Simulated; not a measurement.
The parent structure is GaAs in a six-coordinated tetragonal phase (I-4m2, 2 atoms a cell), not the usual zinc blende.

Perturbation: every Ga is replaced by B, then cell and atoms are relaxed. The result is zinc-blende BAs (F-43m), to which all values below belong.

Levels (PAW): PBEsol (420 eV, scalar-relativistic without spin-orbit coupling); PBEsol+SOC (420 eV, with spin-orbit coupling).

The geometry is relaxed with PBEsol.

PBEsol band gap: 1.08 eV
PBEsol valence-band top at Γ: 0.00, 0.00, 0.00 eV
PBEsol smallest direct gap: 3.25 eV

**Question.** How does going to PBEsol+SOC change the band gap, valence-band top at Γ and smallest direct gap?

**Answer.** The band gap falls by 0.07 eV (1.08 eV → 1.02 eV); the valence-band top at Γ (three highest Kramers pairs, from the VBM) goes from 0.00, 0.00, 0.00 eV to 0.00, 0.00, -0.21 eV; the smallest direct gap shrinks by 0.21 eV to 3.04 eV. The threefold valence maximum splits by Δso ≈ 0.21 eV.

Some levels are single points on a geometry relaxed with another level. Differences between runs with and without spin-orbit coupling are approximate.
